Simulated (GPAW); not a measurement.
Input and output of a self-consistent single point for Sc (P6_3/mmc, 4 atoms in the cell) (GPAW).

Method: LDA (Perdew-Wang 92), GPAW PAW datasets LDA (gpaw-data 1.0.1) (plane waves; GPAW).

```yaml
crystal:
  lattice:
    - [3.22198, 0.00000, 0.00000]
    - [-1.61099, 2.79031, 0.00000]
    - [0.00000, 0.00000, 10.36672]
  atoms:
    - { symbol: Sc, position: [0.00000, 0.00000, 0.00000] }
    - { symbol: Sc, position: [0.00000, 0.00000, 0.50000] }
    - { symbol: Sc, position: [0.33333, 0.66667, 0.25000] }
    - { symbol: Sc, position: [0.66667, 0.33333, 0.75000] }
```

Reference input (self-consistent single point, DFT PBE, plane waves, GPAW PAW datasets PBE (gpaw-data 1.0.1)): mode = pw; ecut = 850 eV; xc = PBE; kpts = 8 8 3; mesh shift (steps) = 0 0 0; occupations.name = fermi-dirac; occupations.width = 0.1 eV; nbands = -8; convergence.density = 1e-05 e/electron; symmetry.symmorphic = false; symmetry.tolerance = 0.0005; maxiter = 120. This run's input differs from it in these lines:

```diff
@@ -15,3 +15,3 @@
 calc = GPAW(mode=PW(850),
-            xc='PBE',
+            xc='LDA',
             kpts={'size': (8, 8, 3), 'gamma': True},
```

Its files differ too (potentials: GPAW PAW datasets LDA (gpaw-data 1.0.1)).

Output, abridged:

```
     iter     time        total  log10-change:
                         energy   eigst   dens
iter:   1 --:--:--   -20.766984
iter:   2 --:--:--   -20.803968   +0.17  -1.56
iter:   3 --:--:--   -20.626734   +0.12  -1.59
iter:   4 --:--:--   -20.711808   -0.24  -1.96
iter:   5 --:--:--   -20.824488   -0.44  -2.24
iter:   6 --:--:--   -20.744539   -0.73  -2.00
iter:   7 --:--:--   -20.729466   -0.86  -2.23
iter:   8 --:--:--   -20.730028c  -0.97  -2.35
iter:   9 --:--:--   -20.716725c  -0.88  -2.37
iter:  10 --:--:--   -20.721043c  -0.80  -2.81
iter:  11 --:--:--   -20.721420c  -1.35  -2.95
iter:  12 --:--:--   -20.721705c  -1.69  -3.02
   [... lines left out ...]
iter:  26 --:--:--   -20.722728c  -3.43  -4.68
iter:  27 --:--:--   -20.722730c  -3.52  -4.64
iter:  28 --:--:--   -20.722733c  -3.59  -5.07c
iter:  29 --:--:--   -20.722737c  -3.67  -5.17c
iter:  30 --:--:--   -20.722740c  -3.75  -5.24c
iter:  31 --:--:--   -20.722742c  -3.83  -5.26c
iter:  32 --:--:--   -20.722744c  -3.91  -5.27c
   [... 50 lines left out ...]
iter:  83 --:--:--   -20.722752c  -7.14  -7.23c
iter:  84 --:--:--   -20.722752c  -7.20  -7.29c
iter:  85 --:--:--   -20.722752c  -7.26  -7.31c
iter:  86 --:--:--   -20.722752c  -7.34  -7.29c
iter:  87 --:--:--   -20.722752c  -7.41c -7.13c
Converged after 87 iterations.

Dipole moment: (-0.000000, 0.000000, 0.000003) |e|*Ang

Energy contributions relative to reference atoms: (reference = -82966.512849)

Kinetic:         -1.819755
Potential:       +4.216400
External:        +0.000000
XC:             -23.698926
Entropy (-ST):   -0.234865
Local:           +0.696962
SIC:             +0.000000
--------------------------
Free energy:    -20.840184
Extrapolated:   -20.722752

Showing only first 2 kpts
 Kpt  Band  Eigenvalues  Occupancy
  0    20      6.41298    0.00837
  0    21      6.66334    0.00069
  0    22      6.71347    0.00042
  0    23      7.35186    0.00000

  1    20      6.34509    0.01645
  1    21      6.39521    0.01000
  1    22      7.08876    0.00001
  1    23      7.40748    0.00000

Fermi level: 5.86584

No gap
No difference between direct/indirect transitions
Energy (eV): -20.722752

Forces in eV/Ang:
  0 Sc    0.00000    0.00000    0.00000
  1 Sc    0.00000    0.00000    0.00000
  2 Sc   -0.00000    0.00000    0.00000
  3 Sc    0.00000    0.00000    0.00000

Stress tensor:
     0.010920    -0.000000     0.000000
    -0.000000     0.010920     0.000000
     0.000000     0.000000     0.014379
Stress (GPa, Voigt): [ 1.7495  1.7495  2.3038  0.      0.     -0.    ]
```

The run converged in 87 iterations. GPAW prints stress with tension positive. Against the reference run the pressure goes from 3.32 to -1.93 GPa.

The starting cell was generated: these elements placed on a structure prototype, without a prior relaxation; it need not be a known phase or ordering of this composition. Its lattice was rescaled by a random factor within 2.5 % of one.

Cost on one core of a shared machine: roughly 9 min.
